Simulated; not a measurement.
O2 on the 1x1 (110) surface of rutile SnO2 (cut with top plane O), one in a 2x1 cell, energies for each (44.2 Å²). Energies are against O2(g), without zero-point or thermal terms; each row is named by its start.

Host crystal: rutile SnO2, with a band gap (PBE, scalar-relativistic without spin-orbit coupling).

Method: PBE with D3(BJ) dispersion (plane waves to 420 eV, PAW).

Set-up: 50 atoms, 13.1 Å thick at the start under the adsorbate; mesh 3x3x1; 0.01 eV smearing; dipole correction on; 22 atoms held, the rest relaxed; each run with such symmetry as its start has; spin-polarised from one start with parallel moments (other orders not tried), no spin-orbit, no U.

A negative adsorption energy means that the adsorbate is more stable on the surface than in its reference. Starts that drift may end in the same place. Heights count from the host atoms within 0.3 Å of the top one.

```json
[
 {"starting site": "top O", "E_ads (eV)": "-0.07", "height (Å)": "3.28", "nearest host atom (Å)": "O 3.31", "bonded to": "none within bonding distance", "change of the vacuum step (eV)": "-0.08", "lateral drift (Å)": "0.4", "moment (μB)": "2.0"},
 {"starting site": "over Sn at depth 1.2 Å", "E_ads (eV)": "-0.07", "height (Å)": "2.72", "nearest host atom (Å)": "O 3.15", "bonded to": "none within bonding distance", "change of the vacuum step (eV)": "-0.09", "lateral drift (Å)": "0.0", "moment (μB)": "2.0"},
 {"starting site": "over O at depth 1.3 Å", "E_ads (eV)": "-0.21", "height (Å)": "1.23", "nearest host atom (Å)": "Sn 2.79", "bonded to": "none within bonding distance", "change of the vacuum step (eV)": "-0.50", "lateral drift (Å)": "2.1", "moment (μB)": "2.0"}
]
```
